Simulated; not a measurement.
For Ni₃Ge (Pm-3m, No. 221, 4 atoms in the cell; start mp-21008), PBE (PAW) gives:

| Property | Result |
|---|---|
| lattice constant a | 3.578 Å |
| formation enthalpy | -0.284 eV/atom |

Task: What does PBE-D4 (plane waves, PAW) give for the same quantities?

Result: 
- lattice constant a: 3.540 Å (drops by 1.1 %)
- formation enthalpy: -0.342 eV/atom (moves by -0.058 eV/atom)

Changes are worked out from the printed values.

Unless a cell is named, each level is at its own relaxed cell (PBE 11.45, PBE-D4 11.09 Å³/atom).

The crystal itself was run without spin with PBE, PBE-D4; a magnetic state was not tried in these runs.

Caveats: the relaxation could not lower the start's symmetry, so the cell can be a saddle point above a distorted one (PBE, PBE-D4). The program's density-functional and Hartree–Fock values are scalar-relativistic unless marked +SOC, with PAW data made under PBE.

A start named mp-… is a Materials Project structure, which need not be a measured phase.
